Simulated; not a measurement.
## BaAg2GeS4 under a change: biaxial strain −2.25 %, plane normal [001], relaxed out of plane

Take BaAg₂GeS₄ (space group I-42m, No. 121; a = 6.846 Å, c = 8.279 Å) as the base. Axes: x, y, z lie along a, b, c of the conventional cell.

Now apply this change: compressive biaxial strain of 2.25 % in the plane normal to [001], as in epitaxy on a mismatched substrate; the out-of-plane cell vector and the atoms relax.

Method: PBE/PAW, scalar-relativistic without spin-orbit coupling. Settings: 7×7×7 k-points, 0.05 eV Fermi–Dirac smearing.

The volume per atom falls by 0.06 Å³ (24.25 Å³ → 24.19 Å³) and the shortest interatomic distance shrinks by 0.0143 bohr to 4.228 bohr. The energy rises by 5.1 meV/atom and the pressure (mean of the normal stresses, compression positive) goes from zero to 0.93 GPa. The band gap increases by 0.30 eV, from 0.55 eV to 0.85 eV and the gap character remains indirect, M → Γ. The smallest direct gap goes up by 0.24 eV, from 1.22 eV to 1.46 eV and the width of the top valence band shrinks by 0.21 eV, from 1.29 eV to 1.08 eV. The electron mass changes from 0.27 mₑ along c, 0.18 mₑ across (at Γ) to 0.24 mₑ out of plane, 0.19 mₑ in plane (at Γ) and the hole mass becomes 0.70 mₑ (at M) (base: 0.84 mₑ along k, 0.49 mₑ across (at M)). The out-of-plane strain amounts to +4.41 % and the ratio −ε⊥/ε∥ amounts to 1.96. The mean in-plane stress (compression positive) comes out as +1.4 GPa.

Final structure (turned so that z lies along the plane normal):

```
BaAg2GeS4
1.0
    6.69194     0.00000     0.00000
    0.00000     6.69194     0.00000
    3.34597    -3.34597     4.32209
Ge Ag S Ba
1 2 4 1
Direct
  0.50000   0.50000   0.00000
  0.25000   0.25000   0.50000
  0.75000   0.75000   0.50000
  0.84311   0.15689   0.69754
  0.15689   0.45935   0.30246
  0.45935   0.54065   0.69754
  0.54065   0.84311   0.30246
  0.00000   0.00000   0.00000
```

Cost of the whole job for the changed cell (relaxation, final SCF and bands): around 3 core-minutes (rough).

Masses are band curvatures over ±0.01 Å⁻¹ around the edge. Along k means along the line from Γ to the band edge. No phonon test of stability was made.
